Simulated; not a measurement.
Functionals compared on a constructed model of the (111) surface of fcc Ag, a pseudomorphic layer of V in the host's stacking (bottom of the slab: a bare face, its two planes held), in the program (plane waves, PAW). The structure was relaxed with PBE; the other rows are single points on it. Cutoff 420 eV.

Slab: 7 atoms, 14.6 Å thick at the start with caps and adatoms; k 15x15x1, smearing 0.1 eV, dipole-corrected; 2 atoms held, the rest relaxed; held to the start's symmetry, so lower structures may exist; spin-polarised, ending with about 2.3 μB a cell; orders that need a larger cell were not tried, no spin-orbit, no U. In PBE it is, or lies within 0.01 eV a 1x1 cell of, the lowest of the 2 structures of its composition computed so far; subsurface sites and larger cells were not tried. These notes are the PBE run's.

```
functional  work function of the top face (eV)  magnetic moment of the cell (μB)           rough cost of the single point
----------  ----------------------------------  --------------------------------  ---------------------------------------
PBE                                       4.46                              2.33                                        –
RPBE                                      4.32                              2.52  about 100 core-seconds (a rough figure)
```

The program is a code for electronic structure.
